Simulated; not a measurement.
Consider ZrB$_{2}$ (space group P6/mmm, No. 191; a = 3.1714 Å, c = 3.5418 Å; relaxed with 0.1 eV smearing). Axes: x lies along a and z along c of the hexagonal cell.

Calculations: PBE (plane waves to 420 eV, PAW, no SOC).

Strains are applied to the cell and any free atomic positions relax; under biaxial strain the out-of-plane vector relaxes too.

One change was made to it. Results:

The pressure (mean of the normal stresses, compression positive) goes from zero to 7.9 GPa; the shortest interatomic distance shrinks by 0.037 Å, from 1.831 Å to 1.794 Å.

What was done to the base?
A) biaxial strain −2.00 %, plane normal [001], relaxed out of plane
B) biaxial strain +2.00 %, plane normal [001], relaxed out of plane
C) biaxial strain +1.00 %, plane normal [001], relaxed out of plane
D) biaxial strain −0.50 %, plane normal [001], relaxed out of plane
E) biaxial strain −2.50 %, plane normal [001], relaxed out of plane

A, biaxial strain −2.00 %, plane normal [001], relaxed out of plane. For comparison, the pressure in the other runs: biaxial strain +2.00 %, plane normal [001], relaxed out of plane gives -6.8 GPa; biaxial strain +1.00 %, plane normal [001], relaxed out of plane gives -3.5 GPa; biaxial strain −0.50 %, plane normal [001], relaxed out of plane gives 1.9 GPa; biaxial strain −2.50 %, plane normal [001], relaxed out of plane gives 10.0 GPa.

Stability against distortions was not tested. The final runs are not spin-polarised.

The program is a quantum-chemistry and plane-wave code.
